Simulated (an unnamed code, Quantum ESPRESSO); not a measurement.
A Quantum ESPRESSO input for a self-consistent single point of MnCrB₂ (P1, 4 atoms in the cell) (DFT, PBEsol, plane waves, SSSP 1.1.2 efficiency (PBE) pseudopotentials):

```fortran
&control
   calculation = 'scf'
   prefix = 'pwscf'
   outdir = './tmp/'
   pseudo_dir = './'
   tprnfor = .true.
   tstress = .true.
/
&system
   ibrav = 0
   celldm(1) = 5.5391463192
   nat = 4
   ntyp = 3
   ecutwfc = 50
   ecutrho = 400
   occupations = 'smearing'
   smearing = 'gaussian'
   degauss = 0.0073499
   nspin = 2
   starting_magnetization(1) = 0.267
   starting_magnetization(2) = 0.214
   input_dft = 'pbesol'
/
&electrons
   conv_thr = 1.0d-10
   mixing_beta = 0.5
/
ATOMIC_SPECIES
Mn    54.9380  mn_pbe_v1.5.uspp.F.UPF
Cr    51.9961  cr_pbe_v1.5.uspp.F.UPF
B     10.8100  b_pbe_v1.4.uspp.F.UPF
ATOMIC_POSITIONS crystal
Mn    0.0028110000    0.1511100000    0.1338260000
Cr    0.4958900000    0.8544280000    0.8537900000
B     0.4968000000    0.5605340000    0.5751670000
B     0.0044990000    0.4339280000    0.4372170000
K_POINTS automatic
7 7 7  0 0 0
CELL_PARAMETERS alat
   1.0000000000     0.0000000000     0.0000000000
   0.0000000000     0.5063779557     1.3216969900
   0.0000000000    -0.5063779557     1.3216969900
```

### Question
Translate this input to the unnamed code.

### Answer
One input that does it (others would too):

Unnamed-code input:
```yaml
# MnCrB2
crystal:
  lattice:
    - [2.931190, 0.000000, 0.000000]
    - [0.000000, 1.484290, 3.874145]
    - [0.000000, -1.484290, 3.874145]
  atoms:
    - { symbol: Mn, position: [0.002811, 0.151110, 0.133826], spin: 4.0 }
    - { symbol: Cr, position: [0.495890, 0.854428, 0.853790], spin: 3.0 }
    - { symbol: B, position: [0.496800, 0.560534, 0.575167] }
    - { symbol: B, position: [0.004499, 0.433928, 0.437217] }
kpoints:
  mp_grid: { grid: [7, 7, 7] }
hamiltonian:
  xc: pbesol
  pseudopotentials: { paw: { folder: ./paw }, kind: paw }
magnetization:
  spin_polarized: true
scf:
  occupations: { method: gaussian, width: 0.1 }
output:
  forces: true
  eigenvalues: true
  stress: true
```

Basis settings and potentials, where a program has them, do not carry over. This input uses DFT, PBEsol, plane waves, PAW files made with PBE.

The starting cell comes from a database of computed structures (which also holds hypothetical and non-ambient phases and stackings), without a prior relaxation at this level. For this run, on top of that: atoms moved at random.
